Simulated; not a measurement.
A computed series for TaSe3: pressure series

Start from TaSe₃ (space group P2_1/m, No. 11; a cell from a computed database, its experimental status unchecked; chains along the Cartesian y axis, linked into layers).

```xyz
16
Lattice="9.9324 0.0000 0.0000 0.0000 3.4571 0.0000 -3.1457 0.0000 10.0274" Properties=species:S:1:pos:R:3 pbc="T T T"
Ta    -0.5681     2.5929     3.3068
Ta     7.3547     0.8643     6.7206
Ta     1.1674     2.5929     8.0974
Ta     5.6193     0.8643     1.9300
Se    -0.6986     2.5929     6.0310
Se     7.4853     0.8643     3.9964
Se     5.4541     2.5929     6.1329
Se     1.3326     0.8643     3.8945
Se     2.8254     0.8643     9.2011
Se     3.9613     2.5929     0.8263
Se    -0.7377     0.8643     8.7143
Se     7.5244     2.5929     1.3131
Se     0.2610     0.8643     1.5482
Se     6.5257     2.5929     8.4792
Se     2.1656     0.8643     6.4021
Se     4.6211     2.5929     3.6253
```

Cell and atoms are relaxed at each pressure.

All numbers come from PBEsol, PAW, 420 eV (no spin-orbit coupling).

Notes on the quantities. enthalpy: H = E + PV relative to the base's energy.

| change | shortest interatomic distance | enthalpy |
|---|---|---|
| base | 2.579 Å | – |
| pressure 0.3 GPa | 2.578 Å | +0.04 eV/atom |
| pressure 0.7 GPa | (withheld) | +0.09 eV/atom |
| pressure 1.5 GPa | 2.572 Å | +0.20 eV/atom |

Q: Some entries are withheld; estimate them.

A: 
- pressure 0.7 GPa, shortest interatomic distance: 2.576 Å

Load acts through the strain it causes; cell and atoms are relaxed under it. Stability against distortions was not tested. All final runs are without spin polarisation. No dispersion term is included in the PBEsol runs.
